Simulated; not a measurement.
Calculation: PBE (plane waves to 420 eV, PAW).

Planar average of the electrostatic potential across the slab, in eV from the Fermi level, for a constructed model of the (0001) surface of hcp Zr (in the relaxation the top Zr layer sank by 0.5 Å), a layer of Pt in place of the second plane (bottom of the slab: a bare face, its two planes held):

(z (Å), V (eV)): (3.56, 4.18); (3.86, 4.18); (4.16, 4.17); (4.45, 4.16); (4.75, 4.13); (5.05, 4.09); (5.34, 4.00); (5.64, 3.83); (5.94, 3.52); (6.23, 2.95); (6.53, 1.93); (6.83, 0.12); (7.12, -3.15); (7.42, -9.10); (7.72, -15.48); (8.02, -18.10); (8.31, -15.37); (8.61, -8.84); (8.91, -2.80); (9.20, -0.23); (9.50, -0.56); (9.80, -3.95); (10.09, -10.58); (10.39, -16.43); (10.69, -17.74); (10.98, -13.77); (11.28, -6.91); (11.58, -1.80); (11.87, 0.02); (12.17, -0.81); (12.47, -4.64); (12.77, -11.38); (13.06, -16.79); (13.36, -17.45); (13.66, -13.00); (13.95, -6.13); (14.25, -1.52); (14.55, -0.27); (14.84, -1.86); (15.14, -6.86); (15.44, -13.76); (15.73, -17.89); (16.03, -16.73); (16.33, -11.01); (16.62, -4.58); (16.92, -1.71); (17.22, -3.53); (17.52, -9.96); (17.81, -15.56); (18.11, -16.75); (18.41, -13.07); (18.70, -6.95); (19.00, -3.97); (19.30, -7.40); (19.59, -13.89); (19.89, -18.08); (20.19, -17.07); (20.48, -11.44); (20.78, -4.84); (21.08, -0.84); (21.37, 1.29); (21.67, 2.49); (21.97, 3.17); (22.27, 3.55); (22.56, 3.75); (22.86, 3.86); (23.16, 3.92); (23.45, 3.95); (23.75, 3.96); (24.05, 3.97); (24.34, 3.98)

Set-up: 6 atoms, 12.5 Å thick at the start; mesh 13x13x1; 0.1 eV smearing; dipole correction on; 2 atoms held, the rest relaxed; start symmetry kept, larger cells not searched; no spin, no spin-orbit, no U. It is one candidate, not shown to be the stable structure of the face.

The vacuum level lies 3.98 eV above the Fermi level over the top face and 4.18 eV above it under the bottom face.
